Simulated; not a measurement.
Abridged output:

```
Pseudopotential: V, paw, valence charge 13
Pseudopotential: Ga, paw, valence charge 13
Pseudopotential: S, paw, valence charge 6
Crystal: 13 atoms, lattice volume = 214.915 Å³
Basis set: ecut = 420 eV, 4279 PW (Γ), exchange–correlation on 90×90×90 points (8 copies of the dense FFT grid, shifted against one another)
Bands: 70, of which v1, the nominal top of the filled ones, is band 57 counted from 1 (56 counted from 0)
Symmetry: 24 space group operations
k-points: 20 of 343 (time reversal used)
Functional: x = pbesol(κ = 0.804, μ = 0.12345679012345678), c = pbesol(β = 0.046)
SCF iter   1: F=—  HF=-22376.603007 eV  |F-HF|=—  |Δ(HF+E_count)|=         —  Δρ=6.37e-3  dr2=8.98e-2  ethr=1.77e-3  ⟨swp⟩=5.8  Hψ=5088  notcnv=0  defer=8
SCF iter   2: F=—  HF=-22376.584580 eV  |F-HF|=—  |Δ(HF+E_count)|=   1.84e-2  Δρ=3.30e-3  dr2=3.19e-2  ethr=7.94e-5  ⟨swp⟩=3.0  Hψ=2504  notcnv=0  defer=51
SCF 1 converged in 10 iterations: F = -22376.577188 eV  dr2 = 1.01e-9
SCF converged after 10 iterations
Free energy (F): -22376.577188 eV
Internal energy: -22376.509901 eV  (E = F + TS)
E sigma→0 (E₀):  -22376.543544 eV
Entropy (-TS):   -0.067287 eV (-5.176 meV/atom)
Fermi energy:    9.897320 eV
--- Forces (eV/Å), atoms counted from 1 ---
  atom   1  V      0.00065427     0.00065427    -0.00065427
  atom   2  V      0.00065427    -0.00065427     0.00065427
  atom   3  V     -0.00065427     0.00065427     0.00065427
  atom   4  V     -0.00065427    -0.00065427    -0.00065427
  atom   5  Ga    -0.00000000     0.00000000    -0.00000000
  atom   6  S      0.00036700     0.00036700    -0.00036700
  atom   7  S      0.00036700    -0.00036700     0.00036700
  atom   8  S     -0.00036700     0.00036700     0.00036700
  atom   9  S     -0.00036700    -0.00036700    -0.00036700
  atom  10  S      0.00015588     0.00015588    -0.00015588
  atom  11  S      0.00015588    -0.00015588     0.00015588
  atom  12  S     -0.00015588     0.00015588     0.00015588
  atom  13  S     -0.00015588    -0.00015588    -0.00015588
--- Stress (GPa, compression-positive) ---
        0.005135       0.000000      -0.000000
       -0.000000       0.005135       0.000000
       -0.000000       0.000000       0.005135
  P = ⅓ Tr σ = 0.0051 GPa (0.051 kbar)
```

Task: What was computed, and what are the main results?

Result: V4GaS8, 13 atoms in the cell, with PBEsol (PAW; 420 eV plane waves; no spin-orbit coupling). The last SCF converged to F = -22376.577188 eV, or -1721.2752 eV per atom, at a pressure of 0.01 GPa. The total energy compares only with runs of the same code, potentials and settings.

Stability against distortions was not tested. Starting moments died away, wholly or in part, for the base; another magnetic solution may exist. All final runs are without spin polarisation. An odd electron count without spin: V4GaS8. The cell is V4GaS8 (space group F-43m, No. 216).
